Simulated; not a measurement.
## Worked example: self-consistent single point of TiB2Mo (Amm2, 4 atoms in the cell) in the unnamed code

Computed with LDA (PW92), PAW files made with PBE (plane waves; the unnamed code).

Input as run:

Unnamed-code input:
```yaml
# TiB2Mo
crystal:
  lattice:
    - [3.115440, 0.000000, 0.000000]
    - [0.000000, 1.605651, 4.266662]
    - [0.000000, -1.605651, 4.266662]
  atoms:
    - { symbol: Ti, position_ang: [0.000000, -0.000000, 1.256959] }
    - { symbol: B, position_ang: [1.557720, 0.000000, 4.767995] }
    - { symbol: B, position_ang: [0.000000, 0.000000, 3.754151] }
    - { symbol: Mo, position_ang: [1.557720, -0.000000, 7.287629] }
basis:
  ecutwfc: 30.9 Ry
kpoints:
  mp_grid: { grid: [10, 10, 10] }
hamiltonian:
  xc: lda
  pseudopotentials: { paw: { folder: ./paw }, kind: paw }
scf:
  occupations: { method: fermi_dirac, width: 0.0073 Ry }
output:
  forces: true
  eigenvalues: true
  stress: true
```

Output, abridged:

```
WARN dft: RAYON_NUM_THREADS=1 ignored (pool sized by the plan → 1); use --threads N
Pseudopotentials: kind: paw
Pseudopotential: Ti, paw, valence charge 12
Pseudopotential: B, paw, valence charge 3
Pseudopotential: Mo, paw, valence charge 14
Crystal: 4 atoms, lattice volume = 42.686 Å³
Basis set: ecut = 420.4159175005146 eV, 829 PW (Γ)
Bands: 20, of which v1, the nominal top of the filled ones, is band 16 counted from 1 (15 counted from 0)
Symmetry: 4 space group operations
Space group: Amm2 (ITA 38), of the structure as read, at distance tolerance 3.5e-5 Å
k-points: 186 of 1000 (time reversal used)
PAW frozen core: Ti, regenerated for the run's functional, and the local potential with it
PAW frozen core: B, regenerated for the run's functional, and the local potential with it
PAW frozen core: Mo, regenerated for the run's functional, and the local potential with it
Initial density: superposition of atomic densities (chi_scale 0.1, normalization cell, long waves kept (reshape's long-wave potential 0.00 eV rms))
Initial wavefunctions: pseudopotential atomic-orbital guess
Eigensolver: davidson
Functional: x = slater, c = lda
SCF iter   1: F=—  HF=-7602.893002 eV  |F-HF|=—  |Δ(HF+E_count)|=         —  Δρ=1.96e-1  dr2=3.89e1  ethr=3.10e-3  ⟨swp⟩=4.2  Hψ=14384  notcnv=0
all-band conjugate gradients solve this SCF's bands
preconditioner: auto → Kerker (q_TF=auto, 2.600 Å⁻¹)
SCF iter   2: F=—  HF=-7597.159766 eV  |F-HF|=—  |Δ(HF+E_count)|=    5.73e0  Δρ=8.52e-2  dr2=7.49e0  ethr=3.10e-3  ⟨swp⟩=2.9  Hψ=9226  notcnv=0
SCF iter   3: F=—  HF=-7596.152676 eV  |F-HF|=—  |Δ(HF+E_count)|=    1.01e0  Δρ=2.81e-2  dr2=4.80e-1  ethr=3.10e-3  ⟨swp⟩=3.3  Hψ=9387  notcnv=0
SCF iter   4: F=—  HF=-7596.123986 eV  |F-HF|=—  |Δ(HF+E_count)|=   2.87e-2  Δρ=1.65e-2  dr2=2.54e-1  ethr=1.50e-3  ⟨swp⟩=2.3  Hψ=8168  notcnv=0
SCF iter   5: F=—  HF=-7596.095134 eV  |F-HF|=—  |Δ(HF+E_count)|=   2.89e-2  Δρ=9.20e-3  dr2=7.91e-2  ethr=7.94e-4  ⟨swp⟩=2.0  Hψ=4777  notcnv=0
SCF iter   6: F=—  HF=-7596.084628 eV  |F-HF|=—  |Δ(HF+E_count)|=   1.05e-2  Δρ=2.53e-3  dr2=5.92e-3  ethr=2.47e-4  ⟨swp⟩=1.9  Hψ=4121  notcnv=0
SCF iter   7: F=—  HF=-7596.083836 eV  |F-HF|=—  |Δ(HF+E_count)|=   7.92e-4  Δρ=3.03e-4  dr2=8.95e-5  ethr=1.85e-5  ⟨swp⟩=2.0  Hψ=4708  notcnv=0
SCF iter   8: F=—  HF=-7596.083826 eV  |F-HF|=—  |Δ(HF+E_count)|=   9.94e-6  Δρ=2.96e-5  dr2=7.32e-7  ethr=2.80e-7  ⟨swp⟩=2.0  Hψ=4854  notcnv=0
SCF iter   9: F=-7596.083826 eV  HF=-7596.083826 eV  |F-HF|=1.56e-8  |Δ(HF+E_count)|=   9.91e-9  Δρ=5.04e-6  dr2=1.77e-8  ethr=3.13e-10  ⟨swp⟩=7.0  Hψ=18117  notcnv=0
SCF 1 converged in 9 iterations: F = -7596.083826 eV  dr2 = 1.77e-8
SCF converged after 9 iterations
Free energy (F): -7596.083826 eV
Harris-Foulkes:  -7596.083826 eV  (|F-HF|=1.56e-8)
Internal energy: -7596.054621 eV  (E = F + TS)
E sigma→0 (E₀):  -7596.069223 eV
Entropy (-TS):   -0.029205 eV (-7.301 meV/atom)
Fermi energy:    16.270381 eV
--- Per-component energies (eV) ---
  E_band       = -184.410717
  E_kinetic    = 799.053632
  E_local      = -1710.299395  (includes V_loc(G=0)·N_el)
  E_nonlocal   = 233.470727
  E_hartree    = 639.206286
  E_xc         = -356.682380
  E_vxc        = -442.864324  (∫ρ·V_xc dr)
  E_paw        = -4236.897220  (= ΣΔE_a)
  E_vpaw       = -342.182114  (= ΣTr[D̂ρ^β])
  E_aug_tail   = -0.000022  (compensation charges beyond the density's cutoff)
  E_ewald      = -2964.796683
  E_core_change = 0.890435  (= ΣΔE_core)
  E_smearing   = -0.029205  (= −TS)
  E_closure    = 0.000000  (closes the sum)
  Σ components = -7596.083826   (vs F -7596.083826, Δ=0.00e0)
--- Forces (eV/Å), atoms counted from 1 ---
  atom   1  Ti     0.00000000    -0.00000000    -0.15426349
  atom   2  B     -0.00000000     0.00000000    -0.15710020
  atom   3  B      0.00000000    -0.00000000     0.11475927
  atom   4  Mo    -0.00000000     0.00000000     0.19661962
  max |Σ_I F_I| component: 1.52e-5 eV/Å
--- Stress (GPa, compression-positive) ---
      -19.281726       0.000000       0.000000
        0.000000     -19.138685       0.000000
        0.000000       0.000000     -19.149412
  P = ⅓ Tr σ = -19.1899 GPa (-191.899 kbar)
  The stress holds the Pulay correction. Without it, at fixed plane waves, as pw.x and ABINIT print it: P = -19.2738 GPa
--- Band table (eV; the first three rows and the last of 186) ---
  k-point 0: bands = ["-44.5517", "-39.7747", "-18.7355", "-18.6759", "-18.5438", "-16.3700", "-16.2979", "-16.2352", "4.6757", "9.7548", "12.6666", "13.2288", "13.5269", "13.5587", "15.6677", "16.5189", "16.8640", "16.9376", "18.3332", "18.4308"]
  k-point 1: bands = ["-44.5499", "-39.7735", "-18.7319", "-18.7007", "-18.5406", "-16.3714", "-16.3119", "-16.2347", "4.8200", "9.8717", "12.1495", "13.0087", "13.5042", "14.2353", "15.8426", "16.1522", "16.4376", "16.9465", "18.1784", "18.9611"]
  k-point 2: bands = ["-44.5453", "-39.7703", "-18.7657", "-18.7222", "-18.5320", "-16.3794", "-16.3435", "-16.2333", "5.2115", "10.1510", "11.3684", "13.1715", "13.3214", "14.5680", "15.6195", "15.9913", "16.5595", "16.6986", "17.7494", "19.3969"]
  k-point 185: bands = ["-44.5261", "-39.7563", "-18.8727", "-18.7112", "-18.6394", "-16.4126", "-16.3533", "-16.2791", "7.8390", "7.8797", "12.1992", "12.4397", "13.5119", "14.5433", "14.9632", "15.5407", "15.9247", "17.1146", "17.2920", "17.6730"]
```

The run converged in 9 iterations.

The starting cell comes from a database of computed structures (which also holds hypothetical and non-ambient phases and stackings), without a prior relaxation at this level. Its lattice was rescaled by a random factor within 2.5 % of one. Spin polarisation is off. With a pressure of about -19 GPa the cell is away from its equilibrium volume at this level. The unnamed code's pressure includes its estimate of the finite-basis (Pulay) stress.
